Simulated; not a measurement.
A structure of (Zr,Ti)O2 alloy cell TiZrO4 (polar orthorhombic (Pca2_1) start) off equilibrium:

```yaml
crystal:
  lattice:
    - [5.41564, 0.00000, 0.00000]
    - [0.00000, 9.77411, 0.00000]
    - [0.00000, 0.00000, 5.07224]
  atoms:
    - { symbol: Ti, position: [0.56858, 0.36872, 0.26118] }
    - { symbol: Zr, position: [0.51784, 0.87997, 0.31490] }
    - { symbol: Ti, position: [0.93142, 0.36872, 0.76119] }
    - { symbol: Zr, position: [0.98216, 0.87997, 0.81490] }
    - { symbol: Ti, position: [0.43142, 0.13128, 0.76119] }
    - { symbol: Zr, position: [0.48216, 0.62003, 0.81490] }
    - { symbol: Ti, position: [0.06858, 0.13128, 0.26118] }
    - { symbol: Zr, position: [0.01784, 0.62003, 0.31490] }
    - { symbol: O, position: [0.83362, 0.48379, 0.06117] }
    - { symbol: O, position: [0.85169, 0.99530, 0.14357] }
    - { symbol: O, position: [0.66638, 0.48379, 0.56117] }
    - { symbol: O, position: [0.64831, 0.99530, 0.64357] }
    - { symbol: O, position: [0.16638, 0.01622, 0.56117] }
    - { symbol: O, position: [0.14831, 0.50470, 0.64357] }
    - { symbol: O, position: [0.33362, 0.01622, 0.06117] }
    - { symbol: O, position: [0.35169, 0.50470, 0.14357] }
    - { symbol: O, position: [0.37643, 0.23574, 0.43132] }
    - { symbol: O, position: [0.29908, 0.75254, 0.55585] }
    - { symbol: O, position: [0.12357, 0.23574, 0.93132] }
    - { symbol: O, position: [0.20092, 0.75254, 0.05585] }
    - { symbol: O, position: [0.62357, 0.26426, 0.93132] }
    - { symbol: O, position: [0.70092, 0.74746, 0.05585] }
    - { symbol: O, position: [0.87643, 0.26426, 0.43132] }
    - { symbol: O, position: [0.79908, 0.74746, 0.55585] }
```

Computed with PBE (plane waves to 420 eV, PAW). Scalar-relativistic, without spin–orbit coupling; the runs are not spin-polarised. Its k-point mesh 4×2×4, Fermi–Dirac width 0.01 eV.

Task: What forces act on the atoms (eV/Å, in the order given), and what is the pressure?

Result: 
```json
[
 {"atom": "Ti1", "Fx": "-0.122", "Fy": "0.052", "Fz": "-0.044"},
 {"atom": "Zr2", "Fx": "0.037", "Fy": "-0.048", "Fz": "0.102"},
 {"atom": "Ti3", "Fx": "0.122", "Fy": "0.052", "Fz": "-0.044"},
 {"atom": "Zr4", "Fx": "-0.037", "Fy": "-0.048", "Fz": "0.102"},
 {"atom": "Ti5", "Fx": "0.122", "Fy": "-0.052", "Fz": "-0.044"},
 {"atom": "Zr6", "Fx": "-0.037", "Fy": "0.048", "Fz": "0.102"},
 {"atom": "Ti7", "Fx": "-0.122", "Fy": "-0.052", "Fz": "-0.044"},
 {"atom": "Zr8", "Fx": "0.037", "Fy": "0.048", "Fz": "0.102"},
 {"atom": "O9", "Fx": "0.115", "Fy": "0.064", "Fz": "0.076"},
 {"atom": "O10", "Fx": "0.018", "Fy": "0.031", "Fz": "-0.149"},
 {"atom": "O11", "Fx": "-0.115", "Fy": "0.064", "Fz": "0.076"},
 {"atom": "O12", "Fx": "-0.018", "Fy": "0.031", "Fz": "-0.149"},
 {"atom": "O13", "Fx": "-0.115", "Fy": "-0.064", "Fz": "0.076"},
 {"atom": "O14", "Fx": "-0.018", "Fy": "-0.031", "Fz": "-0.149"},
 {"atom": "O15", "Fx": "0.115", "Fy": "-0.064", "Fz": "0.076"},
 {"atom": "O16", "Fx": "0.018", "Fy": "-0.031", "Fz": "-0.149"},
 {"atom": "O17", "Fx": "0.072", "Fy": "0.055", "Fz": "-0.009"},
 {"atom": "O18", "Fx": "0.239", "Fy": "-0.132", "Fz": "0.025"},
 {"atom": "O19", "Fx": "-0.072", "Fy": "0.055", "Fz": "-0.009"},
 {"atom": "O20", "Fx": "-0.239", "Fy": "-0.132", "Fz": "0.025"},
 {"atom": "O21", "Fx": "-0.072", "Fy": "-0.055", "Fz": "-0.009"},
 {"atom": "O22", "Fx": "-0.239", "Fy": "0.132", "Fz": "0.025"},
 {"atom": "O23", "Fx": "0.072", "Fy": "-0.055", "Fz": "-0.009"},
 {"atom": "O24", "Fx": "0.239", "Fy": "0.132", "Fz": "0.025"}
]
```

Pressure: -2.99 GPa.
